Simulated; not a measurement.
Take MoP (space group P-6m2, No. 187; a = 3.241 Å, c = 3.195 Å) as the base.

The other end (x = 1) is ZrP (space group P-6m2, No. 187; a hypothetical phase, not in the database extracts checked): 18.98 Å³/atom, gap zero; this end may not be an ambient phase.

Level of theory: PBE (PAW; 420 eV plane waves; without spin-orbit coupling).

For the base:

The volume per atom is 14.53 Å³.

It is then changed as follows: Zr replaces 75.0 % of the Mo, ordered in a cell of 8 atoms (starting symmetry P-6m2) and fully relaxed.

Starting cell:

```yaml
crystal:
  lattice:
    - [-1.73586, -3.00660, 0.00000]
    - [-1.73586, 3.00660, 0.00000]
    - [0.00000, 0.00000, -13.69221]
  atoms:
    - { symbol: Zr, position: [0.00000, 0.00000, 0.00000] }
    - { symbol: Zr, position: [0.00000, 0.00000, 0.75000] }
    - { symbol: Mo, position: [0.00000, 0.00000, 0.50000] }
    - { symbol: Zr, position: [0.00000, 0.00000, 0.25000] }
    - { symbol: P, position: [0.33333, 0.66667, 0.87500] }
    - { symbol: P, position: [0.33333, 0.66667, 0.62500] }
    - { symbol: P, position: [0.33333, 0.66667, 0.37500] }
    - { symbol: P, position: [0.33333, 0.66667, 0.12500] }
```

Estimate the effect on the mean first-shell distances.

The mean first-shell distances comes out as Mo–P 2.495 Å (end compound 2.460 Å), Zr–P 2.671 Å (end compound 2.682 Å).

Predict the new mixing energy.

The mixing energy comes out as +0.02 eV/atom (to 0.01 eV only: unlike meshes or grids) (against an end that may be hypothetical).

Estimate the effect on the volume per atom.

The volume per atom goes up by 3.10 Å³, from 14.53 Å³ to 17.63 Å³.

These are small ordered cells, not random alloys; other orderings at the same x differ. Stability against distortions to lower symmetry was not tested. The final runs are not spin-polarised. An odd electron count without spin: MoP and ZrP.
